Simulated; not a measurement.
Electronic density of states of amorphous silicon nitride (Si₃₀N₄₀), density 3.03 g/cm³, on a 2×2×2 Γ-centred mesh with a Gaussian width of 0.1 eV; energies count from the Fermi level, whose place inside the gap is arbitrary. Cell and mesh are small, so fine structure isn't converged. These are PBE, scalar-relativistic without spin-orbit coupling (plane waves to 420 eV, PAW) values and carry that method's errors. Sampling: a 2×2×2 Γ-centred mesh; Fermi-Dirac width 0.02 eV; no spin polarisation. At PBE the levels at the filled edge of the gap are localised (band-tail or defect states).

It comes from a melt-quench run on a machine-learned potential (CHGNet), relaxed afterwards by DFT. N atoms were pushed apart under 1.9 Å during the dynamics, to hinder bonds among them. The hot cell started wider than the set density and was brought back towards it in steps. It is the lowest in DFT energy of 2 quenches. It is a model cell: composition and starting density were chosen by hand, and all elements were melted together. No dispersion term was used. A short ab initio anneal came between quench and relaxation. Its density started from a set value of 3.07 and ended at 3.03 g/cm³. The quench (nominally 91 K/ps over its main leg) was far faster than any real one, so the model tends to hold more defects than a real film. A cell of this size samples the disorder only roughly. The volume was free in the relaxation, at fixed shape. Stress components on the final sampling reach 8.3 GPa.

(E - EF (eV), states/(eV atom)): (-12.00, 0.00); (-11.90, 0.00); (-11.80, 0.00); (-11.70, 0.00); (-11.60, 0.00); (-11.50, 0.00); (-11.40, 0.00); (-11.30, 0.01); (-11.20, 0.05); (-11.10, 0.10); (-11.00, 0.11); (-10.90, 0.12); (-10.80, 0.11); (-10.70, 0.10); (-10.60, 0.14); (-10.50, 0.19); (-10.40, 0.17); (-10.30, 0.18); (-10.20, 0.22); (-10.10, 0.24); (-10.00, 0.25); (-9.90, 0.28); (-9.80, 0.29); (-9.70, 0.29); (-9.60, 0.26); (-9.50, 0.27); (-9.40, 0.30); (-9.30, 0.28); (-9.20, 0.25); (-9.10, 0.27); (-9.00, 0.22); (-8.90, 0.21); (-8.80, 0.27); (-8.70, 0.27); (-8.60, 0.25); (-8.50, 0.24); (-8.40, 0.20); (-8.30, 0.25); (-8.20, 0.28); (-8.10, 0.29); (-8.00, 0.27); (-7.90, 0.28); (-7.80, 0.31); (-7.70, 0.32); (-7.60, 0.32); (-7.50, 0.37); (-7.40, 0.41); (-7.30, 0.36); (-7.20, 0.35); (-7.10, 0.38); (-7.00, 0.35); (-6.90, 0.34); (-6.80, 0.38); (-6.70, 0.41); (-6.60, 0.41); (-6.50, 0.40); (-6.40, 0.40); (-6.30, 0.45); (-6.20, 0.45); (-6.10, 0.44); (-6.00, 0.43); (-5.90, 0.44); (-5.80, 0.46); (-5.70, 0.52); (-5.60, 0.47); (-5.50, 0.43); (-5.40, 0.47); (-5.30, 0.49); (-5.20, 0.49); (-5.10, 0.46); (-5.00, 0.48); (-4.90, 0.49); (-4.80, 0.45); (-4.70, 0.45); (-4.60, 0.47); (-4.50, 0.46); (-4.40, 0.42); (-4.30, 0.38); (-4.20, 0.39); (-4.10, 0.41); (-4.00, 0.37); (-3.90, 0.35); (-3.80, 0.30); (-3.70, 0.34); (-3.60, 0.40); (-3.50, 0.45); (-3.40, 0.45); (-3.30, 0.47); (-3.20, 0.47); (-3.10, 0.40); (-3.00, 0.41); (-2.90, 0.41); (-2.80, 0.42); (-2.70, 0.44); (-2.60, 0.40); (-2.50, 0.39); (-2.40, 0.41); (-2.30, 0.41); (-2.20, 0.40); (-2.10, 0.38); (-2.00, 0.38); (-1.90, 0.42); (-1.80, 0.40); (-1.70, 0.31); (-1.60, 0.29); (-1.50, 0.26); (-1.40, 0.21); (-1.30, 0.28); (-1.20, 0.19); (-1.10, 0.03); (-1.00, 0.00); (-0.90, 0.00); (-0.80, 0.00); (-0.70, 0.00); (-0.60, 0.00); (-0.50, 0.00); (-0.40, 0.00); (-0.30, 0.00); (-0.20, 0.00); (-0.10, 0.00); (0.00, 0.00); (0.10, 0.00); (0.20, 0.00); (0.30, 0.00); (0.40, 0.00); (0.50, 0.00); (0.60, 0.00); (0.70, 0.00); (0.80, 0.00); (0.90, 0.00); (1.00, 0.00); (1.10, 0.01); (1.20, 0.05); (1.30, 0.12); (1.40, 0.09); (1.50, 0.01); (1.60, 0.00); (1.70, 0.00); (1.80, 0.01); (1.90, 0.06); (2.00, 0.12); (2.10, 0.09); (2.20, 0.08); (2.30, 0.13); (2.40, 0.13); (2.50, 0.17); (2.60, 0.25); (2.70, 0.28); (2.80, 0.23); (2.90, 0.22); (3.00, 0.28); (3.10, 0.30); (3.20, 0.23); (3.30, 0.25); (3.40, 0.29); (3.50, 0.29); (3.60, 0.29); (3.70, 0.31); (3.80, 0.33); (3.90, 0.32); (4.00, 0.34); (4.10, 0.40); (4.20, 0.41); (4.30, 0.42); (4.40, 0.41)

The level gap on this mesh is 2.41 eV; the broadening fills part of it in the curve.
